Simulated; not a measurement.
Worked example: relaxation of cell and atoms of LaSF (P4/nmm, 6 atoms in the cell).

Method of the run: PBEsol, default PAW files made with PBE (plane waves).

```
CELL_PARAMETERS angstrom
      4.03980     0.00000     0.00000
      0.00000     4.03980     0.00000
      0.00000     0.00000     6.96970
ATOMIC_POSITIONS crystal
  F  0.00000 0.00000 0.00000
  F  0.50000 0.50000 0.00000
  La 0.50000 0.00000 0.23050
  La 0.00000 0.50000 0.76950
  S  0.50000 0.00000 0.64800
  S  0.00000 0.50000 0.35200
```

Reference input (self-consistent single point, DFT, PBEsol, plane waves, default PAW files made with PBE): kpoints.mp_grid.grid = 6 6 4; hamiltonian.xc = pbesol; hamiltonian.pseudopotentials = {kind: paw} (the program's default PAW files); scf.occupations.method = cold; scf.occupations.width = 0.136 eV. This run's input differs from it in these lines:

```diff
@@ -23,2 +23,4 @@
     width: 0.136
+relax:
+  cell: {}
 output:
```

The program printed (abridged):

```
   [... SCF lines of the steps left out ...]
relax step   1: F+E_penalty+E_count = -15706.46620798 eV  Δ(F+E_penalty+E_count) = +0.000e0 eV  max|allowed force component| = 1.028e-1 eV/Å  Δτ_max = 0.0000 Å  P = -2.641 GPa  Ω = 113.745 Å³  (7 SCF iters, dr2 threshold 1.00e-7 eV, accepted)
relax step   2: F+E_penalty+E_count = -15706.43474979 eV  Δ(F+E_penalty+E_count) = +3.146e-2 eV  max|allowed force component| = 2.184e-1 eV/Å  Δτ_max = 0.0381 Å  P = +4.600 GPa  Ω = 106.318 Å³  energy of the carried Pulay correction = +1.087e-2 eV  [...]
   [... lines left out ...]
relax step   7: F+E_penalty+E_count = -15706.49372044 eV  Δ(F+E_penalty+E_count) = -1.289e-4 eV  max|allowed force component| = 6.253e-4 eV/Å  Δτ_max = 0.0000 Å  P = -0.002 GPa  Ω = 110.651 Å³  energy of the carried Pulay correction = +1.112e-4 eV  [...]
relax step   8: F+E_penalty+E_count = -15706.49360469 eV  Δ(F+E_penalty+E_count) = +1.157e-4 eV  max|allowed force component| = 6.294e-4 eV/Å  Δτ_max = 0.0000 Å  P = -0.003 GPa  Ω = 110.651 Å³  stress off target by 3.12e-3 GPa  SCF on the basis [...]
basis re-selected at this cell: Δ(F+E_penalty+E_count) = +1.157e-4 eV, ΔP = -0.001 GPa vs the last step
the relaxation is at rest under the 16 symmetry operations that the run kept from its start: a minimum is not shown …
Stability not checked (fill_not_monotonic)
Free energy (F): -15706.493605 eV
Internal energy: -15706.493605 eV  (E = F + TS)
   [... lines left out ...]
Fermi energy:    10.299081 eV
  cell:  # Å, volume = 110.6509 Å³
   [... lines left out ...]
    - { symbol: F, position: [0.5, 0.5, -4.421263341348376e-34] }
    - { symbol: La, position: [0.5, 7.75942274912809e-38, 0.23033988635869118] }
    - { symbol: La, position: [3.7245229195814845e-37, 0.5, 0.7696601136413089] }
    - { symbol: S, position: [0.5, -2.9485806446686755e-37, 0.6500216747932834] }
    - { symbol: S, position: [0.0, 0.5, 0.3499783252067167] }
```

The run converged. 

Summary of the result:
- Free energy E − TS (on the zero of these files) = -15706.4936 eV
- Top of the valence band (on the code's own zero) = 9.56 eV
- Gap on the k-point mesh = 1.29 eV
- Pressure = 0.00 GPa
- Final cell = a = b = 4.004 Å, c = 6.901 Å, α = β = γ = 90.00°
- Final volume per atom = 18.44 Å³
- Relaxation steps = 8

The starting cell comes from a database of published, mostly measured structures (it also holds non-ambient and calculated ones), without a prior relaxation at this level. The relaxation keeps the symmetry of its start, so its end need not be a minimum. The program's pressure includes its estimate of the finite-basis (Pulay) stress.

Cost on one core of a shared machine: roughly 60 s.

Keys are those of the program.
